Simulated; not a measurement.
Start of a relaxation of rock-salt TaC (1 1 0) on diamond (1 1 0) (film strained to the substrate, started from cuts of the bulks and a machine-learned relaxation; slabs C72 and C12Ta12, which can lie off the formulas), prepared with a machine-learned potential:

```xyz
96
Lattice="6.1861 0.0000 0.0504 0.0000 4.3742 0.0095 -1.5063 1.6364 25.6008" Properties=species:S:1:pos:R:3 pbc="T T T"
C      5.7591     2.5484     2.1558
C      1.6215     1.0563     2.1857
C      3.6923     3.9830     2.1879
C      0.0952     1.0904     2.1722
C      2.1509     3.9751     2.1352
C      4.2180     2.5365     2.1867
C      1.6756     3.2111     0.8147
C      3.6639     1.7369     1.0298
C      5.7301     0.3492     1.0517
C      2.1974     1.8055     1.0332
C      4.2637     0.4116     1.0301
C      0.0855     3.3224     0.7944
C      3.6643     3.9833     4.7280
C      5.7320     2.5311     4.7226
C      1.6058     1.0651     4.7050
C      4.1858     2.5271     4.7292
C      0.0578     1.0712     4.6928
C      2.1182     3.9798     4.6970
C      5.7411     0.3519     3.4800
C      1.6216     3.2509     3.4092
C      3.6870     1.8035     3.4653
C      0.0713     3.2658     3.3953
C      2.1362     1.7898     3.4550
C      4.1916     0.3382     3.4677
C      1.5771     1.0628     7.2229
C      3.6380     3.9797     7.2472
C      5.7017     2.5228     7.2589
C      2.0915     3.9786     7.2290
C      4.1553     2.5223     7.2489
C      0.0303     1.0641     7.2130
C      3.6543     1.7948     5.9827
C      5.7134     4.7121     6.0056
C      1.5908     3.2512     5.9574
C      4.1672     4.7113     5.9938
C      0.0444     3.2543     5.9473
C      2.1081     1.7938     5.9691
C     -0.5125     2.5179     9.7427
C      1.5490     1.0580     9.7451
C      3.6100     3.9755     9.7688
C      0.0027     1.0591     9.7387
C      2.0636     3.9746     9.7549
C      4.1275     2.5187     9.7714
C      1.5628     3.2479     8.4868
C      3.6257     1.7909     8.5041
C     -0.4992     4.7072     8.4793
C      2.0790     1.7899     8.4903
C      4.1402     4.7070     8.5148
C      0.0163     3.2486     8.4812
C      3.5818     3.9765    12.2896
C     -0.5413     2.5133    12.2962
C      1.5201     1.0544    12.2668
C      4.0972     2.5146    12.2940
C     -0.0278     1.0509    12.2648
C      2.0279     3.9634    12.2763
C     -0.5274     4.7021    11.0046
C      1.5327     3.2428    11.0102
C      3.5985     1.7886    11.0252
C     -0.0133     3.2429    11.0191
C      2.0505     1.7850    11.0113
C      4.1116     4.7035    11.0354
C      1.4707     0.9812    14.7253
C      3.5118     3.9123    14.7415
C     -0.6249     2.4610    14.8966
C      2.0482     4.0146    14.7066
C      4.0638     2.5651    14.7393
C     -0.0108     1.0693    14.7134
C      3.5694     1.7839    13.5666
C     -0.5613     4.6919    13.5428
C      1.4932     3.2269    13.5611
C      4.0857     4.7065    13.5731
C     -0.0460     3.2331    13.5940
C      2.0197     1.7800    13.5469
C     -0.3438     2.8400    16.3688
C      2.7201     2.7152    16.8019
C      1.1096     4.9484    18.2707
C      4.2133     4.9434    18.3184
C      2.6340     2.7555    19.8768
C     -0.4480     2.7449    19.9048
C      4.1081     4.9315    21.6147
C      1.0863     4.9192    21.5903
C     -0.5132     2.7339    23.1090
C      2.5762     2.7265    23.1379
C      0.7931     5.0910    25.0151
C      4.2099     4.7279    25.0238
Ta     4.2496     2.7567    18.2352
Ta     1.1050     2.7601    18.1384
Ta    -0.4254     4.9432    16.8024
Ta     2.6773     4.9512    16.7349
Ta     1.0699     2.7356    21.4921
Ta     4.1331     2.7426    21.5211
Ta     2.6372     4.9407    19.9295
Ta    -0.4530     4.9335    19.9325
Ta     4.0898     2.6773    24.6148
Ta     1.0303     2.7657    24.6053
Ta    -0.5229     4.9197    23.1698
Ta     2.5612     4.9133    23.3328
```

The numbers are results of PBE (plane waves to 420 eV, PAW), not measurements. No spin–orbit coupling; the runs are not spin-polarised. Its k-point mesh 4×6×1, Fermi–Dirac width 0.05 eV.

Held fixed: cell quantities a, b, gamma; free forces relaxed under 0.04 eV/Å.

Q: What does it relax into, and how much energy is released?

A: The energy falls by 2.072 eV, and the end has space group P1.

```xyz
96
Lattice="6.1847 0.0000 0.1389 0.0003 4.3742 -0.0068 -1.1385 1.5408 25.4968" Properties=species:S:1:pos:R:3 pbc="T T T"
C      5.7393     2.5043     2.2175
C      1.5818     1.0065     2.2026
C      3.6547     3.9432     2.2026
C      0.0623     1.0596     2.1656
C      2.1237     3.9425     2.1906
C      4.2006     2.5282     2.2108
C      1.6853     3.1742     0.9123
C      3.6325     1.7163     1.0732
C      5.7410     0.3382     1.0785
C      2.1311     1.7338     1.0394
C      4.2463     0.3896     1.0939
C      0.1339     3.3010     0.8058
C      3.6068     3.9603     4.7445
C      5.6708     2.5043     4.7824
C      1.5483     1.0412     4.7123
C      4.1267     2.5052     4.7579
C      0.0012     1.0472     4.6740
C      2.0622     3.9572     4.7124
C      5.6944     0.3216     3.5414
C      1.5767     3.2187     3.4354
C      3.6416     1.7733     3.4861
C      0.0335     3.2395     3.3818
C      2.0918     1.7627     3.4667
C      4.1551     0.3199     3.5056
C      1.4905     1.0481     7.2320
C      3.5514     3.9649     7.2708
C      5.6133     2.5066     7.3165
C      2.0055     3.9644     7.2370
C      4.0678     2.5075     7.2859
C     -0.0559     1.0488     7.1943
C      3.5808     1.7757     6.0126
C      5.6418     4.6933     6.0540
C      1.5187     3.2318     5.9633
C      4.0961     4.6929     6.0194
C     -0.0267     3.2355     5.9230
C      2.0347     1.7742     5.9821
C     -0.6289     2.5091     9.7050
C      1.4333     1.0527     9.7556
C      3.4941     3.9704     9.7953
C     -0.1128     1.0514     9.7153
C      1.9485     3.9698     9.7615
C      4.0104     2.5127     9.8155
C      1.4612     3.2373     8.4889
C      3.5231     1.7800     8.5402
C     -0.5997     4.6957     8.4375
C      1.9775     1.7799     8.5045
C      4.0388     4.6965     8.5434
C     -0.0847     3.2377     8.4518
C      3.4327     3.9809    12.3156
C     -0.6857     2.5046    12.2330
C      1.3794     1.0583    12.2811
C      3.9554     2.5245    12.3571
C     -0.1699     1.0482    12.2305
C      1.8933     3.9793    12.2823
C     -0.6560     4.6970    10.9568
C      1.4018     3.2413    11.0149
C      3.4654     1.7856    11.0745
C     -0.1426     3.2386    10.9772
C      1.9218     1.7863    11.0308
C      3.9817     4.7026    11.0649
C      1.2614     1.0078    14.6881
C      3.3650     4.0026    14.7799
C     -0.6899     2.4714    14.7588
C      1.8711     4.0563    14.6933
C      3.9400     2.5947    14.9335
C     -0.2393     1.0297    14.6561
C      3.4182     1.7937    13.6410
C     -0.7360     4.6712    13.4652
C      1.3335     3.2318    13.5550
C      3.9287     4.7225    13.5741
C     -0.1961     3.2328    13.4986
C      1.8809     1.8181    13.5789
C     -0.0647     2.8373    16.1029
C      3.5641     2.4595    16.5294
C      2.0991     4.7763    18.2207
C      5.1645     4.8163    18.3129
C      3.6168     2.5900    19.8418
C      0.5354     2.6007    19.7900
C      5.1256     4.7847    21.5168
C      2.0392     4.7920    21.4416
C      0.4120     2.6403    22.9728
C      3.5413     2.5934    23.0734
C      1.2270     5.0760    25.0913
C      4.8712     4.6380    24.8600
Ta     5.2639     2.6223    18.1874
Ta     2.1913     2.5870    18.2668
Ta     0.5661     4.7960    16.6688
Ta     3.6429     4.7494    16.8041
Ta     2.0064     2.6091    21.5023
Ta     5.1092     2.5961    21.4683
Ta     3.5829     4.7774    19.8622
Ta     0.5121     4.7915    19.7443
Ta     5.0176     2.5579    24.5508
Ta     1.9195     2.6464    24.5643
Ta     0.5150     4.8191    23.0927
Ta     3.6329     4.7791    23.0474
```
